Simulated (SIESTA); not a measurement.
Troubleshooting SIESTA: a failed run on Ga₂PbSe₄ (Cccm, 14 atoms in the cell). The aim is a self-consistent single point with DFT, LDA PW92, numerical atomic orbitals DZP, PseudoDojo LDA standard norm-conserving potentials (rewritten from UPF to PSML).

Cell that was meant: a = 6.2641 Å, b = 6.2641 Å, c = 10.9188 Å, α = 90.00°, β = 90.00°, γ = 119.85°.

Part of the input:

```
     0.501158827   -0.865355266    0.000000000
     0.501158827    0.865355266    0.000000000
     0.000000000    0.000000000    1.743081040
AtomicCoordinatesFormat      ScaledCartesian
%block AtomicCoordinatesAndAtomicSpecies
     0.502612188   -0.453221167    0.871540520  1
     0.499705467    0.453221167    0.871540520  1
```

Log, with long lists cut:

```
reinit: Reading from file input.fdf

reinit: System Name: Ga2PbSe4
reinit: System Label: Ga2PbSe4

ERROR

FDF module: fdf_bline: block_fdf structure not initialized

     File: fdf.F90
     Line:  2491
Note: The following floating-point exceptions are signalling: IEEE_INVALID_FLAG IEEE_OVERFLOW_FLAG
STOP Stopping Program
```

### Question
Read the log: what does the program object to, and what is the fix?

### Answer
The fault is a block without its end line: LatticeVectors is opened with %block but never closed, so the program cannot read the blocks properly. To fix it, close the block with %endblock after the third lattice vector. The program stopped before any SCF iteration.

The sound input it was made from differs as follows (other fixes are possible):
```diff
+%endblock LatticeVectors
```

With that input, the run converged in 11 iterations: free energy E − TS -38505.6530 eV; top of the valence band (on the code's own zero) -4.99 eV; gap on the k-point mesh 1.77 eV; pressure -1.22 GPa; largest force (vector length) 0.632 eV/Å (DFT, LDA PW92, numerical atomic orbitals DZP, PseudoDojo LDA standard norm-conserving potentials (rewritten from UPF to PSML)).

On the sound input: the starting cell comes from a database of computed structures (which also holds hypothetical and non-ambient phases and stackings), without a prior relaxation at this level. Spin-orbit coupling is off. Values carry the incompleteness of an atom-centred basis.
